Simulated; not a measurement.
## YTaN3 (space group R3c, No. 161; ferromagnetic)

```cif
data_N6Ta2Y2
_chemical_formula_sum 'Y2 Ta2 N6'
_space_group_name_H-M_alt 'P 1'
_space_group_IT_number 1
_cell_length_a 5.74828
_cell_length_b 5.74828
_cell_length_c 5.74828
_cell_angle_alpha 58.671
_cell_angle_beta 58.671
_cell_angle_gamma 58.671
loop_
_space_group_symop_operation_xyz
  'x, y, z'
loop_
_atom_site_label
_atom_site_type_symbol
_atom_site_fract_x
_atom_site_fract_y
_atom_site_fract_z
_atom_site_occupancy
Y1 Y 0.72790 0.72790 0.72790 1
Y2 Y 0.22790 0.22790 0.22790 1
Ta1 Ta 0.49919 0.49919 0.49919 1
Ta2 Ta 0.99919 0.99919 0.99919 1
N1 N 0.66783 0.27420 0.84920 1
N2 N 0.84920 0.66783 0.27420 1
N3 N 0.27420 0.84920 0.66783 1
N4 N 0.34920 0.77420 0.16783 1
N5 N 0.77420 0.16783 0.34920 1
N6 N 0.16783 0.34920 0.77420 1
```

Level of theory: DFT with PBE, PAW potentials and a 420 eV plane-wave cutoff, without spin-orbit coupling. Settings: 10×10×10 k-points, 0.05 eV Fermi–Dirac smearing.

| Quantity | Result |
|---|---|
| Volume per atom | 13.02 Å³ |
| Density | 7.95 g/cm³ |
| Band gap | zero |
| Magnetic state | ferromagnetic, total moment 1.71 µB per cell of ten atoms |
| Total energy | -2987.602 eV/atom (σ→0; compares only within this code and set-up) |

This is a hypothetical crystal, made by putting the elements on the sites of a known structure type and relaxing it. The magnetic state is the one reached from the starting moments; another order may lie lower, and small cells can't hold many antiferromagnetic ones. Stability against distortions was not tested.
